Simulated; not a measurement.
```yaml
crystal:
  lattice:
    - [40.19613, 0.00000, 0.00000]
    - [20.09806, 18.94864, -1.93394]
    - [0.00000, 0.00000, 3.86787]
  atoms:
    - { symbol: Si, position: [0.08216, 0.00091, 0.48868] }
    - { symbol: Si, position: [0.02022, 0.12584, 0.57275] }
    - { symbol: Si, position: [0.05483, 0.16780, 0.62128] }
    - { symbol: Si, position: [0.99298, 0.29294, 0.67896] }
    - { symbol: Si, position: [0.99958, 0.99957, 0.98106] }
    - { symbol: Si, position: [0.93762, 0.12452, 0.06699] }
    - { symbol: Si, position: [0.97183, 0.16714, 0.09252] }
    - { symbol: Si, position: [0.90999, 0.29215, 0.15376] }
    - { symbol: Si, position: [0.94437, 0.33455, 0.19286] }
    - { symbol: Si, position: [0.88242, 0.45969, 0.22983] }
    - { symbol: Si, position: [0.86162, 0.33324, 0.67135] }
    - { symbol: Si, position: [0.79964, 0.45820, 0.71036] }
    - { symbol: Si, position: [0.24893, 0.99960, 0.64393] }
    - { symbol: Si, position: [0.18737, 0.12474, 0.68467] }
    - { symbol: Si, position: [0.22271, 0.16539, 0.75736] }
    - { symbol: Si, position: [0.16090, 0.29060, 0.80028] }
    - { symbol: Si, position: [0.16538, 0.00093, 0.02571] }
    - { symbol: Si, position: [0.10349, 0.12597, 0.10555] }
    - { symbol: Si, position: [0.13833, 0.16719, 0.19265] }
    - { symbol: Si, position: [0.07652, 0.29239, 0.23559] }
    - { symbol: Si, position: [0.11186, 0.33304, 0.30829] }
    - { symbol: Si, position: [0.05031, 0.45819, 0.34919] }
    - { symbol: Si, position: [0.02750, 0.33499, 0.74462] }
    - { symbol: Si, position: [0.96559, 0.46040, 0.77706] }
    - { symbol: Si, position: [0.41682, 0.99809, 0.76303] }
    - { symbol: Si, position: [0.35487, 0.12322, 0.80001] }
    - { symbol: Si, position: [0.38925, 0.16563, 0.83902] }
    - { symbol: Si, position: [0.32741, 0.29064, 0.90028] }
    - { symbol: Si, position: [0.33364, 0.99740, 0.21588] }
    - { symbol: Si, position: [0.27173, 0.12279, 0.24826] }
    - { symbol: Si, position: [0.30627, 0.16482, 0.31391] }
    - { symbol: Si, position: [0.24441, 0.28996, 0.37163] }
    - { symbol: Si, position: [0.27901, 0.33193, 0.42008] }
    - { symbol: Si, position: [0.21708, 0.45687, 0.50425] }
    - { symbol: Si, position: [0.19576, 0.33179, 0.88739] }
    - { symbol: Si, position: [0.13387, 0.45680, 0.96704] }
    - { symbol: Si, position: [0.16859, 0.49837, 0.02648] }
    - { symbol: Si, position: [0.10588, 0.62313, 0.13808] }
    - { symbol: Si, position: [0.13970, 0.66608, 0.17595] }
    - { symbol: Si, position: [0.07703, 0.79034, 0.32471] }
    - { symbol: Si, position: [0.08502, 0.49873, 0.48438] }
    - { symbol: Si, position: [0.02213, 0.62373, 0.59758] }
    - { symbol: Si, position: [0.05697, 0.66516, 0.66456] }
    - { symbol: Si, position: [0.99481, 0.78843, 0.85223] }
    - { symbol: Si, position: [0.02822, 0.83203, 0.85714] }
    - { symbol: Si, position: [0.96544, 0.95689, 0.96921] }
    - { symbol: Si, position: [0.94567, 0.82994, 0.39258] }
    - { symbol: Si, position: [0.88271, 0.95523, 0.50964] }
    - { symbol: Si, position: [0.58217, 0.00091, 0.77623] }
    - { symbol: Si, position: [0.52023, 0.12586, 0.81702] }
    - { symbol: Si, position: [0.55484, 0.16781, 0.81035] }
    - { symbol: Si, position: [0.49298, 0.29295, 0.87781] }
    - { symbol: Si, position: [0.49959, 0.99959, 0.28241] }
    - { symbol: Si, position: [0.43762, 0.12454, 0.32140] }
    - { symbol: Si, position: [0.47184, 0.16716, 0.33856] }
    - { symbol: Si, position: [0.40999, 0.29217, 0.40230] }
    - { symbol: Si, position: [0.44438, 0.33457, 0.40554] }
    - { symbol: Si, position: [0.38242, 0.45971, 0.49364] }
    - { symbol: Si, position: [0.36162, 0.33326, 0.92578] }
    - { symbol: Si, position: [0.29965, 0.45822, 0.01171] }
    - { symbol: Si, position: [0.33380, 0.50089, 0.02349] }
    - { symbol: Si, position: [0.27100, 0.62575, 0.13555] }
    - { symbol: Si, position: [0.30441, 0.66937, 0.14051] }
    - { symbol: Si, position: [0.24225, 0.79263, 0.32815] }
    - { symbol: Si, position: [0.25115, 0.49955, 0.53759] }
    - { symbol: Si, position: [0.18841, 0.62439, 0.64730] }
    - { symbol: Si, position: [0.22219, 0.66743, 0.66802] }
    - { symbol: Si, position: [0.15952, 0.79168, 0.81690] }
    - { symbol: Si, position: [0.19334, 0.83462, 0.85460] }
    - { symbol: Si, position: [0.13065, 0.95938, 0.96647] }
    - { symbol: Si, position: [0.11080, 0.83339, 0.34554] }
    - { symbol: Si, position: [0.04808, 0.95823, 0.45520] }
    - { symbol: Si, position: [0.74895, 0.99959, 0.61963] }
    - { symbol: Si, position: [0.68738, 0.12473, 0.70399] }
    - { symbol: Si, position: [0.72272, 0.16538, 0.67189] }
    - { symbol: Si, position: [0.66090, 0.29059, 0.75415] }
    - { symbol: Si, position: [0.66540, 0.00092, 0.23913] }
    - { symbol: Si, position: [0.60350, 0.12596, 0.28424] }
    - { symbol: Si, position: [0.63834, 0.16719, 0.23845] }
    - { symbol: Si, position: [0.57651, 0.29240, 0.32070] }
    - { symbol: Si, position: [0.61185, 0.33306, 0.28858] }
    - { symbol: Si, position: [0.55029, 0.45821, 0.37279] }
    - { symbol: Si, position: [0.52750, 0.33501, 0.85425] }
    - { symbol: Si, position: [0.46558, 0.46042, 0.94719] }
    - { symbol: Si, position: [0.50084, 0.50146, 0.91401] }
    - { symbol: Si, position: [0.43879, 0.62686, 0.01900] }
    - { symbol: Si, position: [0.47178, 0.66702, 0.81080] }
    - { symbol: Si, position: [0.41193, 0.78663, 0.63894] }
    - { symbol: Si, position: [0.41653, 0.50256, 0.48300] }
    - { symbol: Si, position: [0.35355, 0.62785, 0.60013] }
    - { symbol: Si, position: [0.38724, 0.67123, 0.58099] }
    - { symbol: Si, position: [0.32745, 0.79072, 0.87386] }
    - { symbol: Si, position: [0.36041, 0.83096, 0.12150] }
    - { symbol: Si, position: [0.29838, 0.95635, 0.14196] }
    - { symbol: Si, position: [0.27711, 0.83402, 0.39604] }
    - { symbol: Si, position: [0.21422, 0.95903, 0.50842] }
    - { symbol: Si, position: [0.91682, 0.99806, 0.49901] }
    - { symbol: Si, position: [0.85487, 0.12320, 0.58710] }
    - { symbol: Si, position: [0.88925, 0.16560, 0.59044] }
    - { symbol: Si, position: [0.82740, 0.29061, 0.65415] }
    - { symbol: Si, position: [0.83364, 0.99739, 0.04543] }
    - { symbol: Si, position: [0.77173, 0.12278, 0.13840] }
    - { symbol: Si, position: [0.80626, 0.16481, 0.11482] }
    - { symbol: Si, position: [0.74440, 0.28995, 0.18223] }
    - { symbol: Si, position: [0.77900, 0.33192, 0.17566] }
    - { symbol: Si, position: [0.71707, 0.45686, 0.21636] }
    - { symbol: Si, position: [0.69575, 0.33179, 0.70829] }
    - { symbol: Si, position: [0.63385, 0.45681, 0.75359] }
    - { symbol: Si, position: [0.66858, 0.49837, 0.73561] }
    - { symbol: Si, position: [0.60586, 0.62315, 0.74879] }
    - { symbol: Si, position: [0.63968, 0.66610, 0.75398] }
    - { symbol: Si, position: [0.57703, 0.79036, 0.72968] }
    - { symbol: Si, position: [0.58500, 0.49877, 0.27820] }
    - { symbol: Si, position: [0.52210, 0.62378, 0.28993] }
    - { symbol: Si, position: [0.55695, 0.66518, 0.26434] }
    - { symbol: Si, position: [0.49479, 0.78846, 0.20007] }
    - { symbol: Si, position: [0.52822, 0.83205, 0.23892] }
    - { symbol: Si, position: [0.46544, 0.95691, 0.25168] }
    - { symbol: Si, position: [0.44565, 0.82996, 0.70120] }
    - { symbol: Si, position: [0.38270, 0.95526, 0.70952] }
    - { symbol: Si, position: [0.83380, 0.50086, 0.74115] }
    - { symbol: Si, position: [0.77100, 0.62574, 0.75392] }
    - { symbol: Si, position: [0.80442, 0.66933, 0.79274] }
    - { symbol: Si, position: [0.74227, 0.79260, 0.72850] }
    - { symbol: Si, position: [0.75114, 0.49954, 0.22582] }
    - { symbol: Si, position: [0.68840, 0.62439, 0.24094] }
    - { symbol: Si, position: [0.72219, 0.66742, 0.26311] }
    - { symbol: Si, position: [0.65954, 0.79167, 0.23870] }
    - { symbol: Si, position: [0.69336, 0.83461, 0.24405] }
    - { symbol: Si, position: [0.63066, 0.95938, 0.25693] }
    - { symbol: Si, position: [0.61081, 0.83339, 0.75176] }
    - { symbol: Si, position: [0.54809, 0.95824, 0.76691] }
    - { symbol: Si, position: [0.00085, 0.50143, 0.85120] }
    - { symbol: Si, position: [0.93882, 0.62682, 0.87173] }
    - { symbol: Si, position: [0.97181, 0.66699, 0.11988] }
    - { symbol: Si, position: [0.91196, 0.78659, 0.41146] }
    - { symbol: Si, position: [0.91654, 0.50253, 0.28338] }
    - { symbol: Si, position: [0.85357, 0.62782, 0.29163] }
    - { symbol: Si, position: [0.88728, 0.67117, 0.35417] }
    - { symbol: Si, position: [0.82749, 0.79067, 0.18090] }
    - { symbol: Si, position: [0.86044, 0.83094, 0.97331] }
    - { symbol: Si, position: [0.79839, 0.95633, 0.07837] }
    - { symbol: Si, position: [0.77715, 0.83397, 0.70193] }
    - { symbol: Si, position: [0.71425, 0.95899, 0.71449] }
```

Relaxed with PBE.

Question: Which line defects does this cell hold, and where do they run?

Answer: Si (diamond structure), 1/2<110> screw dipole: two lines along the third cell vector, Burgers vector (0.00, 0.00, 3.87) Å and its opposite, glide plane {111}, near (x, y) = (51, 14) Å and (31, 14) Å.
